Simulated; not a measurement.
Consider a (111) superlattice of 4 double layers of MgSe and 5 of ZnTe (both in the zinc blende type), in-plane lattice that of MgSe; the cell holds Mg4Se4Zn5Te5 (MgSe held in this type, which need not be the stable form). Offsets are the edge of ZnTe less that of MgSe.

All values below come from PBE (plane waves to 420 eV, PAW). No spin–orbit coupling; with elements this heavy it can move edges by tenths of an eV. Along (111) the layers are polar and the two interfaces differ, so fields inside the layers can tilt the band edges and narrow the superlattice's gap; a single offset doesn't show this tilt. Its k-point mesh 9×9×1, Fermi–Dirac width 0.01 eV.

Q: Predict its period, gap and band alignment.

A: period: 32.10 Å
in-plane lattice vector: 4.239 Å
strain of bulk ZnTe held on this lattice, in plane and along the normal: -2.99 %, then +1.74 %
PBE gap of the superlattice over the mesh and listed points off it: 0.65 eV
valence offset, ZnTe less MgSe (PBE): +1.58 eV
